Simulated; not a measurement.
Step 1 of the relaxation of B interstitial in silicon, charge +1: positions (Å) and forces (eV/Å). The numbers are results of PBE, PAW (plane waves to 420 eV), not measurements. 2×2×2 shifted k-points, no spin polarisation. The relaxation began from the geometry relaxed at the charge before, with small random moves. Other starts of this defect can end lower.

```
65
Lattice="10.9400 0.0000 0.0000 0.0000 10.9400 0.0000 0.0000 0.0000 10.9400" Properties=species:S:1:pos:R:3:forces:R:3 pbc="T T T"
Si    -0.0103    -0.0073     0.0041    0.0352    0.0196    0.0132
Si    -0.0212     2.7183     2.7468    0.1097    0.1779    0.0478
Si     1.3533     1.3566     1.3840   -0.0091   -0.0162    0.0421
Si     1.3468     4.0902     4.1492   -0.1856   -0.4846    0.1468
Si     2.7164    -0.0219     2.7432    0.0501   -0.0088    0.0230
Si     2.7267     2.7236     0.0210   -0.1506   -0.1373    0.0030
Si     4.0735     1.3023     4.1642   -0.2430    0.2086   -0.2388
Si     4.1271     4.1520     1.3257    0.0188    0.0063    0.3112
Si    -0.0104    -0.0103     5.4875    0.0046   -0.0086    0.0568
Si    -0.0110     2.7220     8.2104   -0.0440   -0.1329    0.0495
Si     1.3613     1.3602     6.8474    0.0027   -0.0081   -0.0085
Si     1.3546     4.0864     9.5854    0.0278    0.1314    0.0237
Si     2.7235    -0.0128     8.2115   -0.1055    0.0084    0.0849
Si     2.7545     2.7239     5.4979   -0.4417   -0.1594   -0.3042
Si     4.0940     1.3544     9.5925    0.0539   -0.0079   -0.0469
Si     4.0664     4.0329     6.8765    0.0667    0.4519    0.2042
Si    -0.0039     5.4674     0.0053    0.0406   -0.0834    0.0427
Si    -0.0025     8.1899     2.7357    0.0256    0.0284    0.0545
Si     1.3806     6.8271     1.3778    0.0609    0.0852   -0.1574
Si     1.3499     9.5532     4.1108    0.0624   -0.0004   -0.0247
Si     2.7165     5.4271     2.8278    0.0609   -0.2332   -0.4620
Si     2.7422     8.1985     0.0015   -0.0831    0.0295   -0.0254
Si     4.1328     6.8223     4.0481    0.1973    0.4050    0.3490
Si     4.0918     9.5728     1.3678    0.0370    0.0053    0.0322
Si    -0.0295     5.4605     5.4874    0.0629    0.0480   -0.0420
Si    -0.0064     8.1975     8.2058   -0.0452   -0.0052    0.0816
Si     1.3505     6.8116     6.8512   -0.0058    0.0412    0.0036
Si     1.3531     9.5634     9.5815    0.0717   -0.0545   -0.0086
Si     2.7180     5.4630     8.2275    0.1193   -0.1323   -0.0716
Si     2.7192     8.1836     5.4891   -0.0152   -0.1375   -0.0578
Si     4.1001     6.8388     9.5639   -0.0660   -0.0621    0.0478
Si     4.0909     9.5539     6.8453    0.0607    0.0113    0.0062
Si     5.4699    -0.0007     0.0127   -0.0975   -0.0089    0.0435
Si     5.4007     2.7379     2.8324   -0.1350   -0.2743   -0.2610
Si     6.8330     1.3793     1.3757   -0.0122    0.2235   -0.0646
Si     6.8530     4.1028     4.0953    0.3987    0.3444   -0.2902
Si     8.1912    -0.0025     2.7334    0.0712    0.0373    0.1150
Si     8.2025     2.7437     0.0008   -0.0003   -0.1133    0.0048
Si     9.5579     1.3562     4.1174   -0.0273   -0.0219   -0.0862
Si     9.5746     4.0930     1.3627    0.0202    0.0297    0.0920
Si     5.4573    -0.0205     5.4823    0.2259   -0.2151    0.1092
Si     5.4604     2.7164     8.2248    0.1204   -0.0293    0.1335
Si     6.8170     1.3492     6.8514    0.0191    0.0251   -0.0096
Si     6.8394     4.0963     9.5718   -0.0227   -0.0504   -0.1150
Si     8.1969    -0.0114     8.2075   -0.0295    0.0060    0.0926
Si     8.1876     2.7243     5.4858    0.0210   -0.2888    0.1663
Si     9.5577     1.3547     9.5821    0.0050    0.0585   -0.0476
Si     9.5543     4.0921     6.8451    0.0093    0.0496    0.0497
Si     5.4854     5.4789    -0.0256    0.0997    0.2058   -0.1143
Si     5.4812     8.2218     2.7265    0.0325    0.0005   -0.1733
Si     6.8376     6.8341     1.3639   -0.0390    0.0190    0.0669
Si     6.8349     9.5749     4.1016   -0.0146   -0.0124    0.1054
Si     8.2202     5.4780     2.7226    0.0076   -0.0659    0.0583
Si     8.1989     8.1968     0.0030    0.0655    0.0894   -0.0066
Si     9.5797     6.8367     4.1074   -0.1327   -0.0314    0.0073
Si     9.5714     9.5679     1.3766   -0.0707   -0.0461   -0.1245
Si     5.4205     5.3728     5.4697   -0.2201    0.1341    0.1240
Si     5.4620     8.1947     8.2049    0.0094    0.0205   -0.0297
Si     6.8249     6.8297     6.8238    0.0451    0.0560   -0.1363
Si     6.8261     9.5656     9.5806    0.1161   -0.0063   -0.0471
Si     8.1927     5.4679     8.1983   -0.0191   -0.0657    0.0616
Si     8.1962     8.2001     5.4632    0.0689    0.0409    0.0214
Si     9.5613     6.8286     9.5765    0.0613    0.1114   -0.0622
Si     9.5592     9.5642     6.8490    0.0049   -0.0733   -0.0772
B      4.6625     4.6280     3.5232   -0.3546   -0.1343    0.2177
```

The cell's energy here lies 0.28 eV above the relaxed end, reached after 7 steps.
